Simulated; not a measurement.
Start from TiAl (space group P4/mmm, No. 123; a = 2.8239 Å, c = 4.0746 Å; relaxed with 0.1 eV smearing). Axes: x, y, z lie along a, b, c of the conventional cell.

(Cell as relaxed with PBE.)

Levels (PAW, earlier PAW set): PBE (420 eV, no spin-orbit coupling); r2SCAN (500 eV, no SOC).

Each level relaxes its own structure.

```json
[
 {"base": "volume per atom", "PBE": "16.25 Å³", "r2SCAN": "16.07 Å³"},
 {"base": "lattice parameter a", "PBE": "2.824 Å", "r2SCAN": "2.813 Å"},
 {"base": "band gap", "PBE": "zero", "r2SCAN": "zero"}
]
```

Now apply this change: tensor shear ε_yz = +2.52 % (engineering shear γ = 0.0504); the atoms relax in the strained cell.

| quantity | PBE | r2SCAN |
|---|---|---|
| pressure (mean of the normal stresses, compression positive) | 0.4 GPa | ? |
| shortest interatomic distance | 2.802 Å | ? |
| energy relative to the base (free energy F) | +14 meV/atom | ? |

Q: What does r2SCAN give?

A: 
- pressure (mean of the normal stresses, compression positive), r2SCAN: 0.4 GPa
- shortest interatomic distance, r2SCAN: 2.792 Å
- energy relative to the base (free energy F), r2SCAN: +16 meV/atom

PBE's shortest interatomic distance lies 0.010 Å above r2SCAN's (0.4 %); PBE's energy relative to the base lies 1.5 meV/atom below r2SCAN's; the two agree on the pressure. Neither level is exact; r2SCAN is the comparison here, not a measurement.

No phonon test of stability was made. All final runs are without spin polarisation.
